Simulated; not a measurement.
zinc blende CdSe, (111) cell, strained to HgS (CdSe held in this type, which need not be the stable form; held in plane at the lattice of HgS): strain -3.30 and -3.30 % in plane, +2.78 % along the normal after relaxing.

```xyz
6
Lattice="4.2368 0.0000 0.0000 -2.1184 3.6692 0.0000 0.0000 0.0000 11.0302" Properties=species:S:1:pos:R:3 pbc="T T T"
Cd     0.0000     0.0000     0.0456
Se     0.0000     0.0000     2.7119
Cd     0.0000     2.4461     3.7223
Se     0.0000     2.4461     6.3887
Cd     2.1184     1.2231     7.3991
Se     2.1184     1.2231    10.0654
```

Values marked by level come from PBE (plane waves to 420 eV, PAW); r2SCAN (plane waves to 500 eV, PAW); PBE with spin-orbit coupling (plane waves to 420 eV, PAW); HSE06 (plane waves to 420 eV, PAW); HSE06 with spin-orbit coupling (plane waves to 420 eV, PAW). Geometries and values that name no level are of the first. Values not marked SOC have no spin–orbit coupling; PBE gaps are too small against experiment. Its k-point mesh 9×9×3, Fermi–Dirac width 0.01 eV. HSE06 ran on meshes of its own (6×6×2); its edges and gaps are taken over the mesh and over extra points off it, mostly where PBE has its edges.

All levels ran on one geometry.

```tsv
level	mesh	gap (eV)	valence edge over the mean potential (eV)	conduction edge (eV)
PBE	9×9×3	0.44	0.73	1.18
r2SCAN	9×9×3	0.91	0.44	1.35
HSE06	6×6×2	1.36	0.16	1.52
PBE+SOC	9×9×3	0.32	0.86	1.18
HSE06+SOC	6×6×2	1.22	0.30	1.52
```
